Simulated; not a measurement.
Input:

Host crystal: rock-salt ZrN, a metal or without a clear band gap (PBE).

End structure of Mg on the 1x1 (100) surface of rock-salt ZrN (cut with top plane N + Zr), one in a 2x2 cell, started at the site 'bridge N-Zr (span 2.3 Å)':

```
CELL_PARAMETERS angstrom
      6.49788     0.00000     0.00000
      0.00000     6.49788     0.00000
      0.00000     0.00000    26.00000
ATOMIC_POSITIONS crystal
  N  0.00000 0.00000 0.36606
  N  0.00000 0.50000 0.36606
  N  0.50000 0.00000 0.36606
  N  0.50000 0.50000 0.36606
  Zr 0.25000 0.25000 0.37177
  Zr 0.25000 0.75000 0.37177
  Zr 0.75000 0.25000 0.37177
  Zr 0.75000 0.75000 0.37177
  N  0.25000 0.25000 0.45426
  N  0.25000 0.75000 0.45426
  N  0.75000 0.25000 0.45426
  N  0.75000 0.75000 0.45426
  Zr 0.00000 0.00000 0.45700
  Zr 0.00000 0.50000 0.45700
  Zr 0.50000 0.00000 0.45700
  Zr 0.50000 0.50000 0.45700
  N  0.99991 0.99991 0.54653
  N  0.99989 0.49993 0.54654
  N  0.49993 0.99989 0.54654
  N  0.49995 0.49995 0.54655
  Zr 0.24991 0.24991 0.54551
  Zr 0.24988 0.74995 0.54301
  Zr 0.74995 0.24988 0.54301
  Zr 0.74991 0.74991 0.54286
  N  0.24994 0.24994 0.63200
  N  0.24993 0.74987 0.63154
  N  0.74987 0.24993 0.63154
  N  0.74991 0.74991 0.63393
  Zr 0.99899 0.99899 0.63042
  Zr 0.99900 0.50083 0.63041
  Zr 0.50083 0.99900 0.63041
  Zr 0.50080 0.50080 0.63041
  Mg 0.24975 0.24975 0.71913
```

Model: 33-atom slab, 7.0 Å thick at the start under the adsorbate (thin: gaps and levels are the slab's own), 5x5x1 mesh, Fermi-Dirac 0.1 eV, dipole correction, 16 atoms held, the rest relaxed; start symmetry kept, larger cells not searched; no spin, no spin-orbit, no U, no dispersion correction. At the end it is bonded to N + 4 Zr. In PBE it is, or lies within 0.03 eV of, the lowest of the starts that converged.

A negative adsorption energy means that the adsorbate is more stable on the surface than in its reference.

**Question.** Estimate the change of the work function that PBE run with an electronic-structure code returns for this input.

**Answer.** 1.48 eV

**Question.** Estimate the work function of the top face that PBE returns for this input.

**Answer.** 3.68 eV

**Question.** What adsorption energy against an atom of hcp Mg does PBE give?

**Answer.** 0.72 eV

**Question.** What is the computed change of the step from the bottom to the top vacuum level, against the clean slab (PBE)?

**Answer.** 1.44 eV
